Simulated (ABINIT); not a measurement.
A short convergence ladder for NaBr (Fm-3m, 2 atoms in the cell)

```xyz
2
Lattice="0.0000 2.9701 2.9701 2.9701 0.0000 2.9701 2.9701 2.9701 0.0000" Properties=species:S:1:pos:R:3 pbc="T T T"
Na     0.0000     0.0000     0.0000
Br     2.9701     2.9701     2.9701
```

Base method: PBE, norm-conserving pseudopotentials (PseudoDojo nc-sr-05 PBE standard) (plane waves; ABINIT).

Base settings: pseudos = [Na.upf, Br.upf]; ecut = 44 Ha; ixc = 11; occopt = 3; tsmear = 0.00073499 Ha; ngkpt = 5 5 5; nshiftk = 1; shiftk = 0 0 0; potentials = PseudoDojo nc-sr-05 PBE standard; nband = 13.

Core times come from one kind of shared machine, to one figure; runs under 30 s give none.

**Zone-centre phonons against the cutoff**

In this ladder: occopt = 1; tsmear = default; nband = 8; tolvrs = default; prtwf = default; prtden = default; istwfk = *1; tolvrs1 = 1e-16; ndtset = 3.

The mesh stays at the base's, so the ladder's end is converged at best in this setting alone.

Frequencies are those of the unrelaxed cell, without the LO-TO term of polar crystals. The acoustic sum rule was not imposed (asr = 0), so errors of the real-space grid can shift them by as much as the scatter along the ladder; none of them is a reliable phonon frequency of NaBr.

Only quantities that move along the ladder and can be compared are tabulated.

| ecut | highest zone-centre frequency (cm⁻¹) | largest Born charge (mean of the diagonal) (e) | mean ε∞ | core time / last (rough) |
|---|---|---|---|---|
| 22 Ha | 170.1 | 1.207 | 2.936 | 0.5 |
| 31 Ha | 182.4 | 1.144 | 2.920 | 0.5 |
| 44 Ha | 171.1 | 1.142 | 2.919 | 0.5 |
| 53 Ha | 160.0 | 1.142 | 2.919 | 1 |

Coarsest ecut that holds the largest Born charge (mean of the diagonal) within 0.005 e of the last step, with all finer ones: 31 Ha; the step before is off by 0.064 e.

Coarsest ecut that holds the mean ε∞ within 0.01 of the last step, with all finer ones: 31 Ha; the step before is off by 0.017.

Coarsest ecut that holds the highest zone-centre frequency within 5 cm⁻¹: not settled: the last two steps still differ by 11 cm⁻¹, over half the tolerance, so the ladder does not show it.

On the base run: the starting cell has typed, rounded lattice constants, without a prior relaxation at this level. Its lattice was rescaled by up to half a per cent.
